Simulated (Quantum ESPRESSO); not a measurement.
Density of states of AlO₂ (Pnma, 12 atoms in the cell).

```
AlO2
1.0
    7.06511     0.00000     0.00000
    0.00000     3.61873     0.00000
    0.00000     0.00000     5.09745
Al O
4 8
Direct
  0.24952   0.25000   0.64451
  0.75048   0.75000   0.35549
  0.25048   0.75000   0.14451
  0.74952   0.25000   0.85549
  0.99975   0.75000   0.24844
  0.00025   0.25000   0.75156
  0.50025   0.25000   0.74844
  0.49975   0.75000   0.25156
  0.25023   0.75000   0.77645
  0.74977   0.25000   0.22355
  0.24977   0.25000   0.27645
  0.75023   0.75000   0.72355
```

Method of the run: PBEsol, GBRV 1.5 ultrasoft (PBESOL) pseudopotentials (plane waves; Quantum ESPRESSO).

SCF settings: ecutwfc = 40 Ry; ecutrho = 200 Ry; occupations = smearing; smearing = methfessel-paxton; degauss = 0.0073499 Ry; potentials = {Al: al_pbesol_v1.uspp.F.UPF, O: o_pbesol_v1.2.uspp.F.UPF}; K_POINTS = automatic 3 6 4 0 0 0; conv_thr = 1e-10 Ry. Keys of the DOS step: nscf.calculation = nscf; nscf.verbosity = high; nscf.occupations = tetrahedra_opt; nscf.nbnd = 42; nscf.startingwfc = random; nscf.diago_thr_init = 1e-06; nscf.diagonalization = cg; nscf.K_POINTS = automatic 7 14 10 0 0 0; dos.x.fildos = dos.dat; dos.x.Emin = -15 eV; dos.x.Emax = 30 eV; dos.x.DeltaE = 0.1 eV.

The starting cell comes from a database of computed structures (which also holds hypothetical and non-ambient phases and stackings), without a prior relaxation at this level. Its lattice was rescaled by a random factor within 2.5 % of one. The run gives no clean gap (levels at the Fermi energy touch, overlap or are partly filled at this smearing), which alone does not show that the compound is a metal. The run was not spin-polarised: AlO₂ has too few electrons to fill the O 2p bands, and the holes may carry magnetic moments that would change the curve near zero.

Total DOS (both spins), as means of the tabulated values in each energy bin; the zero is the program's Fermi level or highest filled level, and the curve is cut to this window:

```json
[
 {"E (eV)": "-7.80", "states/eV/cell": "0.00"},
 {"E (eV)": "-7.40", "states/eV/cell": "0.00"},
 {"E (eV)": "-7.00", "states/eV/cell": "0.36"},
 {"E (eV)": "-6.60", "states/eV/cell": "1.77"},
 {"E (eV)": "-6.20", "states/eV/cell": "2.46"},
 {"E (eV)": "-5.80", "states/eV/cell": "3.52"},
 {"E (eV)": "-5.40", "states/eV/cell": "3.80"},
 {"E (eV)": "-5.00", "states/eV/cell": "5.82"},
 {"E (eV)": "-4.60", "states/eV/cell": "5.86"},
 {"E (eV)": "-4.20", "states/eV/cell": "4.40"},
 {"E (eV)": "-3.80", "states/eV/cell": "7.35"},
 {"E (eV)": "-3.40", "states/eV/cell": "9.68"},
 {"E (eV)": "-3.00", "states/eV/cell": "11.8"},
 {"E (eV)": "-2.60", "states/eV/cell": "5.97"},
 {"E (eV)": "-2.20", "states/eV/cell": "7.31"},
 {"E (eV)": "-1.80", "states/eV/cell": "5.87"},
 {"E (eV)": "-1.40", "states/eV/cell": "5.15"},
 {"E (eV)": "-1.00", "states/eV/cell": "10.0"},
 {"E (eV)": "-0.60", "states/eV/cell": "15.0"},
 {"E (eV)": "-0.20", "states/eV/cell": "8.69"},
 {"E (eV)": "0.20", "states/eV/cell": "6.86"},
 {"E (eV)": "0.60", "states/eV/cell": "2.64"},
 {"E (eV)": "1.00", "states/eV/cell": "0.00"},
 {"E (eV)": "1.40", "states/eV/cell": "0.00"},
 {"E (eV)": "1.80", "states/eV/cell": "0.00"},
 {"E (eV)": "2.20", "states/eV/cell": "0.00"},
 {"E (eV)": "2.60", "states/eV/cell": "0.00"}
]
```

The bins just below and just above zero hold 8.69 and 6.86 states/eV/cell.
